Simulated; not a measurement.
Here is the system:

```
Si
1.0
    0.00000     2.65165     2.65165
    2.65165     0.00000     2.65165
    2.65165     2.65165     0.00000
Si
2
Direct
  0.00000   0.00000   0.00000
  0.25000   0.25000   0.25000
```

Computed with r2SCAN, finite-displacement electron-phonon coupling, linearised Boltzmann equation (plane waves, PAW, scalar-relativistic). Condition of this run: hydrostatic pressure 9 GPa (the target of the relaxation). Geometry: relaxed with this functional, without spin-orbit coupling, then loaded as said.

**Question.** Predict the intrinsic electron mobility at 300 K.

**Answer.** 1740 cm²/(V·s).

Scattering by harmonic phonons alone: no impurities, screening or carrier-carrier scattering, bands fixed at 0 K. From a coarser fine mesh the mobilities between 150 and 600 K move by up to 6 %, most at 150 K. The mesh was bound by memory.
